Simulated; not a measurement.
```
CELL_PARAMETERS angstrom
      4.07074     0.00000     0.00000
      0.00000     4.07074     0.00000
      0.00000     0.00000    28.65571
ATOMIC_POSITIONS crystal
  La 0.00000 0.00000 0.00760
  O  0.50000 0.50000 0.99281
  Sc 0.50000 0.50000 0.07254
  O  0.50000 0.00000 0.05833
  O  0.00000 0.50000 0.05833
  La 0.00000 0.00000 0.15982
  O  0.50000 0.50000 0.14196
  Sc 0.50000 0.50000 0.22235
  O  0.50000 0.00000 0.20885
  O  0.00000 0.50000 0.20885
  K  0.00000 0.00000 0.29443
  O  0.50000 0.50000 0.29508
  Ta 0.50000 0.50000 0.36248
  O  0.50000 0.00000 0.36458
  O  0.00000 0.50000 0.36458
  K  0.00000 0.00000 0.43398
  O  0.50000 0.50000 0.43531
  Ta 0.50000 0.50000 0.50308
  O  0.50000 0.00000 0.50517
  O  0.00000 0.50000 0.50517
  K  0.00000 0.00000 0.57407
  O  0.50000 0.50000 0.57560
  Ta 0.50000 0.50000 0.64341
  O  0.50000 0.00000 0.64548
  O  0.00000 0.50000 0.64548
  K  0.00000 0.00000 0.71421
  O  0.50000 0.50000 0.71589
  Ta 0.50000 0.50000 0.78380
  O  0.50000 0.00000 0.78584
  O  0.00000 0.50000 0.78584
  K  0.00000 0.00000 0.85381
  O  0.50000 0.50000 0.85613
  Ta 0.50000 0.50000 0.92515
  O  0.50000 0.00000 0.92832
  O  0.00000 0.50000 0.92832
```

Method: PBE (plane waves to 420 eV, PAW). Spin–orbit coupling is left out; the runs are not spin-polarised. Its k-point mesh 9×9×2, Fermi–Dirac width 0.05 eV.

Task: This cell holds two materials in layers. Name them, and give its main results.

Result: A (001) superlattice of 2 unit cells of LaScO3 and 5 of KTaO3 (both in the cubic perovskite type), in-plane lattice that of LaScO3; the cell holds La2O21Sc2K5Ta5 (LaScO3 held in this type, which need not be the stable form; untilted, as the cell's symmetry holds it, where a distortion can lie lower; ending in P4mm with a mean c/a of 1.01, so no longer cubic).
- strain of bulk KTaO3 held on this lattice, in plane and along the normal = +1.15 %, then -0.41 %
